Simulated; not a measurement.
# N2 on monolayer 1H WS2, one in a 3x3 cell, started at the site 'over W at depth 1.6 Å'

All values below come from PBE with D3(BJ) dispersion (plane waves to 420 eV, PAW).

Set-up: 29 atoms; mesh 2x2x1; 0.01 eV smearing; dipole correction on; 1 atoms held, the rest relaxed; no symmetry held; no spin, no spin-orbit, no U. At the end no host atom lies within bonding distance. In D3-corrected PBE it is, or lies within 0.03 eV of, the lowest of the starts that converged.

```yaml
adsorption energy against N2(g): -105 meV
change_of_the_step_from_the_bottom_to_the_top_vacuum_level_against_the_clean_slab: -0.006 eV
energy_released_by_relaxation: 0.34 eV
height of the binding atom over the mean of the host atoms within 0.3 Å of the top one: 3.008 Å
nearest_host_atoms_of_the_binding_atom: S at 3.53 Å, S at 3.53 Å, S at 3.53 Å
largest_move_of_a_host_atom: 0.01 Å
cost: about 4 core-minutes (a rough figure)
```

A negative adsorption energy means that the adsorbate is more stable on the surface than in its reference.
